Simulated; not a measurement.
## Response to strain in Pb

Start from Pb in the fcc (Cu type) structure (space group Fm-3m, No. 225; a = 4.9341 Å; relaxed with 0.1 eV smearing). Axes: x, y, z lie along the cube axes.

Strains are applied to the cell and any free atomic positions relax.

All numbers come from PBEsol, PAW, 420 eV (without spin-orbit coupling).

Notes on the quantities. pressure: mean of the normal stresses, compression positive; energy relative to the base: free energy F.

```
case                         pressure  energy relative to the base  volume per atom
---------------------------  --------  ---------------------------  ---------------
base                          0.0 GPa                   0 meV/atom         30.03 Å³
tensor shear ε_xy = +1.14 %   0.0 GPa                          [?]         30.03 Å³
tensor shear ε_xy = +0.86 %   0.0 GPa                          [?]         30.03 Å³
tensor shear ε_xy = +1.71 %   0.1 GPa                          [?]         30.02 Å³
tensor shear ε_xy = +1.43 %   0.0 GPa                          [?]         30.03 Å³
tensor shear ε_xy = +0.29 %   0.0 GPa                +0.1 meV/atom         30.03 Å³
tensor shear ε_xy = +2.00 %   0.1 GPa                +3.0 meV/atom         30.02 Å³
tensor shear ε_xy = +0.57 %   0.0 GPa                +0.2 meV/atom         30.03 Å³
```

**Question.** Some entries are withheld; estimate them.

**Answer.** 
- tensor shear ε_xy = +1.14 %, energy relative to the base: +1.0 meV/atom
- tensor shear ε_xy = +0.86 %, energy relative to the base: +0.6 meV/atom
- tensor shear ε_xy = +1.71 %, energy relative to the base: +2.2 meV/atom
- tensor shear ε_xy = +1.43 %, energy relative to the base: +1.5 meV/atom

No phonon test of stability was made.
